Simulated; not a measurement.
```xyz
16
Lattice="0.0000 -4.7404 -4.3365 0.0000 4.7404 -4.3365 5.4693 0.0000 4.3365" Properties=species:S:1:pos:R:3 pbc="T T T"
Ru     1.3724    -0.7819    -3.2524
Re     5.4736     1.5830     1.0841
Re     5.4736    -3.1574     1.0841
Re     4.0978    -0.7872     1.0841
Ru     2.7296     1.5882    -3.2524
Ru     2.7296    -3.1521    -3.2524
Ru     1.3724     3.9584    -3.2524
Re     4.0978    -0.7872    -3.2524
Re     2.7389    -1.5830    -1.0841
Re     1.3631     0.7872    -1.0841
Re     1.3631     0.7872    -5.4206
Ru    -0.0050     3.1521    -5.4206
Ru     4.1070     0.7819    -1.0841
Ru     4.1070    -3.9584    -1.0841
Re     2.7389     3.1574    -1.0841
Ru    -0.0050    -1.5882    -5.4206
```

The mixing enthalpy is taken against the end members in the hexagonal close-packed type (the stable form of both Ru and Re), relaxed in the same cell and mesh.

Level of theory: r2SCAN (plane waves to 500 eV, PAW). Scalar-relativistic, without spin–orbit coupling; the runs are not spin-polarised. Its k-point mesh 6×6×6, Fermi–Dirac width 0.05 eV.

Question: Give the composition and order of this alloy cell, and its volume, bond lengths and mixing enthalpy.

Answer: A 16-atom cell of (Ru,Re) started in the hexagonal close-packed structure, site fractions Ru 0.500, Re 0.500, short-range order -0.33 in the first shell of the mixed sites (0 is random, a negative value favours unlike neighbours), space group Pnma at the end, an ordered arrangement that its symmetry holds.
volume per atom: 14.05 Å³
Re–Ru bonds: 2.708 Å on average, from 2.676 to 2.744 (64)
Ru–Ru bonds: 2.712 Å on average, from 2.692 to 2.731 (16)
Re–Re bonds: 2.710 Å on average, from 2.680 to 2.741 (16)
mixing enthalpy per site of the mixed sublattice: -86 meV
departure of the mean lattice parameter from Vegard's line: under 0.15 %, inside the noise of the relaxations
